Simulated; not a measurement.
Band offset of AlAs/ZnS (110) on AlAs by the potential line-up, from a (110) superlattice of 7 layers of AlAs and 7 of ZnS (both in the zinc blende type), in-plane lattice that of AlAs. ZnS is strongly stretched to fit it, in the bulk values below too, so its gap is smaller than that of unstrained ZnS; the cell holds Al7As7Zn7S7. Offsets are the edge of ZnS less that of AlAs.

Values marked by level come from PBE (plane waves to 420 eV, PAW); HSE06 (plane waves to 420 eV, PAW). Geometries and values that name no level are of the first. Spin–orbit coupling is left out; PBE gaps are too small against experiment. Its k-point mesh 6×4×1, Fermi–Dirac width 0.01 eV. HSE06 ran on meshes of its own (5×4×5); its edges and gaps are taken over the mesh and over extra points off it, mostly where PBE has its edges.

```json
[
 {"quantity (eV)": "valence edge over the bulk's mean potential (HSE06)", "AlAs": "0.611", "ZnS": "1.109"},
 {"quantity (eV)": "conduction edge over the same (HSE06)", "AlAs": "2.743", "ZnS": "3.648"}
]
```

In the superlattice the mean electrostatic potential energy in ZnS lies -1.523 eV against that in AlAs (PBE).

### Question
Work out the offsets and the type of alignment.

### Answer
Valence: 1.109 − (0.611) + (-1.523) = -1.03 eV. Conduction: 3.648 − (2.743) + (-1.523) = -0.62 eV. The junction is type II (staggered).
